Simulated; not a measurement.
Input and output of a self-consistent single point for NiO (R3m, 4 atoms in the cell) (unnamed code).

Level of theory: PBEsol, harder PAW files (source: dft) made with PBE (plane waves; the unnamed code).

The change in words: lattice scaled by 0.98; basis.ecutwfc: 420 eV → 1395 eV; hamiltonian.pseudopotentials: {kind: paw} (the program's default PAW files) → {kind: paw, source: dft}. Reference geometry:
```
NiO
1.0
    4.15910     2.07955     2.07955
    2.07955     4.15910     2.07955
    2.07955     2.07955     4.15910
Ni O
2 2
Direct
  0.00347   0.00347   0.00347
  0.50000   0.50000   0.50000
  0.25000   0.25000   0.25000
  0.75000   0.75000   0.75000
```
Moments meant for the start (each program seeds them in its own way; μB, in the order of the atoms Ni Ni O O): 2.0 -2.0 0.0 0.0.

Reference input (self-consistent single point, DFT, PBEsol, plane waves, PAW files made with PBE): basis.ecutwfc = 420 eV; kpoints.mp_grid.grid = 8 8 8; hamiltonian.xc = pbesol; hamiltonian.pseudopotentials = {kind: paw} (the program's default PAW files); magnetization.spin_polarized = true; scf.occupations.method = fermi_dirac; scf.occupations.width = 0.01 eV. This run's input differs from it in these lines:

Unnamed-code input:
```diff
@@ -3,5 +3,5 @@
   lattice:
-    - [4.159100, 2.079550, 2.079550]
-    - [2.079550, 4.159100, 2.079550]
-    - [2.079550, 2.079550, 4.159100]
+    - [4.075918, 2.037959, 2.037959]
+    - [2.037959, 4.075918, 2.037959]
+    - [2.037959, 2.037959, 4.075918]
   atoms:
@@ -12,3 +12,3 @@
 basis:
-  ecutwfc: 420.0
+  ecutwfc: 1395.0
 kpoints:
@@ -17,3 +17,3 @@
   xc: pbesol
-  pseudopotentials: { paw: { folder: ./paw }, kind: paw }
+  pseudopotentials: { kind: paw, source: dft }
 magnetization:
```

The program printed (abridged):

```
SCF iter   1: F=—  HF=-12729.632252 eV  |F-HF|=—  |Δ(HF+E_count)|=         —  Δρ=1.71e-1 (↑1.71e-1 ↓1.70e-1)  dr2=1.69e1  dr2_m=4.02e0  M=0.006 μB ∫|m|=1.534 μB  β_m=0.30  ethr=3.10e-3  ⟨swp⟩=5.0  Hψ=15773  notcnv=0
Mixer restart at iter 1: flushing history
all-band conjugate gradients solve this SCF's bands
preconditioner: auto → Kerker (q_TF=auto, 2.892 Å⁻¹)
spin=Collinear: Kerker preconditioning applied to the charge; magnetization (m = ρ↑ − ρ↓) channel mixes plain (no charge-response kernel on spin).
   [... lines left out ...]
SCF iter  12: F=—  HF=-12729.014239 eV  |F-HF|=—  |Δ(HF+E_count)|=   1.14e-7  Δρ=8.28e-6 (↑7.07e-6 ↓8.28e-6)  dr2=3.37e-8  dr2_m=6.85e-9  M=0.000 μB ∫|m|=2.830 μB  β_m=0.77  ethr=1.68e-9  ⟨swp⟩=2.1  Hψ=5290  notcnv=0  defer=440
SCF iter  13: F=-12729.014239 eV  HF=-12729.014239 eV  |F-HF|=1.00e-8  |Δ(HF+E_count)|=  9.30e-10  Δρ=2.63e-6 (↑2.63e-6 ↓2.53e-6)  dr2=1.11e-8  dr2_m=5.15e-10  M=0.000 μB ∫|m|=2.830 μB  ethr=7.01e-11  ⟨swp⟩=7.8  Hψ=19684  notcnv=0
SCF 1 converged in 13 iterations: F = -12729.014239 eV  dr2 = 1.11e-8
Magnetization: 0.0000 μB (24.0000 up, 24.0000 down)
Absolute magnetization: 2.8318 μB (∫|ρ↑−ρ↓|, with the PAW one-centre terms)
Spin contamination: 1.3725 ħ² per cell (⟨S²⟩ above its minimum at these occupations)
Per-site moments (μB) at R_I (Å): [(1.268976921247683, 0.8291539730560209), (-1.2717906627902265, 0.8406580874999999), (-0.013265082206954423, 0.8406580874999999), (0.012818008164577394, 0.8291539730560209)]
Free energy (F): -12729.014239 eV
Internal energy: -12729.014239 eV  (E = F + TS)
E sigma→0 (E₀):  -12729.014239 eV
Fermi energy:    16.105269 eV
--- Forces (eV/Å), atoms counted from 1 ---
  atom   1  Ni    -0.33754777    -0.33754777    -0.33754777
  atom   2  Ni     0.17330346     0.17330346     0.17330346
  atom   3  O      0.07122695     0.07122695     0.07122695
  atom   4  O      0.09302620     0.09302620     0.09302620
--- Stress (GPa, compression-positive) ---
        7.947742      -0.455160      -0.455160
       -0.455160       7.947742      -0.455160
       -0.455160      -0.455160       7.947742
  P = ⅓ Tr σ = 7.9477 GPa (79.477 kbar)
  The stress holds the Pulay correction. Without it, at fixed plane waves, as pw.x and ABINIT print it: P = 7.9399 GPa
```

The run converged in 13 iterations. Against the reference run the pressure goes from -5.65 to 7.95 GPa, the largest force goes from 0.488 to 0.585 eV/Å and the gap on the mesh goes from 0.748 to 0.776 eV.

The starting cell has typed, rounded lattice constants, without a prior relaxation at this level. Its lattice was rescaled by up to half a per cent. One atom was moved a little off its site on purpose. For this run, on top of that: lattice scaled by 0.98. The magnetic order is the one reached from the typed start; others were not searched systematically. The unnamed code's pressure includes its estimate of the finite-basis (Pulay) stress.

Cost on one core of a shared machine: roughly 2 min.
